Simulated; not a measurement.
Point defects in Si

Consider an 8-atom supercell of Si in the diamond structure (space group Fd-3m, No. 227) at its relaxed geometry.

```
CELL_PARAMETERS angstrom
     -5.43356     0.00000     0.00000
      0.00000     0.00000     5.43356
      0.00000     5.43356     0.00000
ATOMIC_POSITIONS crystal
  Si 0.50000 0.50000 0.50000
  Si 0.00000 0.50000 0.00000
  Si 0.00000 0.00000 0.50000
  Si 0.50000 0.00000 0.00000
  Si 0.25000 0.75000 0.75000
  Si 0.75000 0.75000 0.25000
  Si 0.75000 0.25000 0.75000
  Si 0.25000 0.25000 0.25000
```

One neutral defect a cell, atoms relaxed at fixed cell.

All numbers come from PBEsol, no SOC, earlier PAW set.

| change | pressure | largest displacement of a host atom from its site in the perfect cell |
|---|---|---|
| perfect supercell | 0.0 GPa | – |
| Si interstitial (started 2.35 Å from the nearest host atom) | 6.0 GPa | 0.06 Å |
| H interstitial (started 2.35 Å from the nearest host atom) | 0.7 GPa | 0.05 Å |
| Si vacancy, symmetric start | -4.6 GPa | 0.05 Å |
| H interstitial (started 2.22 Å from the nearest host atom) | 0.8 GPa | 0.11 Å |
| Mo on a Si site | 2.4 GPa | 0.05 Å |

Other magnetic orders, which the real material may have, were not ruled out. In so small a cell the defect repeats every few ångströms: this is an ordered compound, not a dilute defect. The mesh was chosen for an insulator and is coarse for the gapless case. Defects with a symmetric start kept the site's symmetry and may sit on a saddle; the others started slightly shaken. Seeded moments were not kept for H interstitial (started 2.35 Å from the nearest host atom), Si vacancy and H interstitial (started 2.22 Å from the nearest host atom).
